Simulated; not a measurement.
A geometry from early in the relaxation of SiH3 on the 1x1 (10-10) surface of wurtzite ZnO (cut with top plane O + Zn), one in a 2x1 cell, started at the site 'top Zn'.

Host crystal: wurtzite ZnO, with a band gap (PBE, scalar-relativistic without spin-orbit coupling).

```yaml
crystal:
  lattice:
    - [6.55898, 0.00000, 0.00000]
    - [0.00000, 5.29379, 0.00000]
    - [0.00000, 0.00000, 28.50000]
  atoms:
    - { symbol: O, position: [0.25000, 0.37743, 0.33452] }
    - { symbol: O, position: [0.75000, 0.37743, 0.33452] }
    - { symbol: Zn, position: [0.25000, 0.03125, 0.34633] }
    - { symbol: Zn, position: [0.75000, 0.03125, 0.34633] }
    - { symbol: O, position: [0.00000, 0.87215, 0.36753] }
    - { symbol: O, position: [0.50000, 0.87215, 0.36753] }
    - { symbol: Zn, position: [0.00000, 0.49479, 0.36289] }
    - { symbol: Zn, position: [0.50000, 0.49479, 0.36289] }
    - { symbol: O, position: [0.00000, 0.37176, 0.43285] }
    - { symbol: O, position: [0.50000, 0.37176, 0.43285] }
    - { symbol: Zn, position: [0.00000, 0.99599, 0.43628] }
    - { symbol: Zn, position: [0.50000, 0.99599, 0.43628] }
    - { symbol: O, position: [0.25000, 0.87015, 0.46746] }
    - { symbol: O, position: [0.75000, 0.87015, 0.46746] }
    - { symbol: Zn, position: [0.25000, 0.49048, 0.46515] }
    - { symbol: Zn, position: [0.75000, 0.49048, 0.46515] }
    - { symbol: O, position: [0.25000, 0.37014, 0.53254] }
    - { symbol: O, position: [0.75000, 0.37014, 0.53254] }
    - { symbol: Zn, position: [0.25000, 0.99048, 0.53485] }
    - { symbol: Zn, position: [0.75000, 0.99048, 0.53485] }
    - { symbol: O, position: [0.00000, 0.87176, 0.56715] }
    - { symbol: O, position: [0.50000, 0.87176, 0.56715] }
    - { symbol: Zn, position: [0.00000, 0.49599, 0.56372] }
    - { symbol: Zn, position: [0.50000, 0.49599, 0.56372] }
    - { symbol: O, position: [0.00000, 0.37215, 0.63247] }
    - { symbol: O, position: [0.50000, 0.37215, 0.63247] }
    - { symbol: Zn, position: [0.00000, 0.99479, 0.63711] }
    - { symbol: Zn, position: [0.50000, 0.99479, 0.63711] }
    - { symbol: O, position: [0.25000, 0.87743, 0.66548] }
    - { symbol: O, position: [0.75000, 0.87743, 0.66548] }
    - { symbol: Zn, position: [0.25000, 0.53125, 0.65367] }
    - { symbol: Zn, position: [0.75000, 0.53125, 0.65367] }
    - { symbol: Si, position: [0.25000, 0.53125, 0.73706] }
    - { symbol: H, position: [0.46345, 0.53125, 0.75461] }
    - { symbol: H, position: [0.14328, 0.76028, 0.75461] }
    - { symbol: H, position: [0.14328, 0.30222, 0.75461] }
```

Set-up: 36 atoms, 9.4 Å thick at the start under the adsorbate (thin: gaps and levels are the slab's own); mesh 3x4x1; 0.01 eV smearing; dipole correction on; one frame; no symmetry held; spin-polarised, no spin-orbit, no U, no dispersion correction.

### Question
Which of the free atoms feel forces over three tenths of the largest in PBE, and what are they? Held atoms (counted from 1): 1, 2, 3, 4, 5, 6, 7, 8, 9, 10, 11, 12, 13, 14, 15, 16.

### Answer


```csv
atom,Fx (eV/Å),Fy,Fz
Si33,-0.14,0.36,1.05
Zn31,0.01,-0.73,-0.03
O29,0.10,0.61,-0.22
O25,-0.21,-0.08,-0.43
O26,0.20,-0.08,-0.43
```
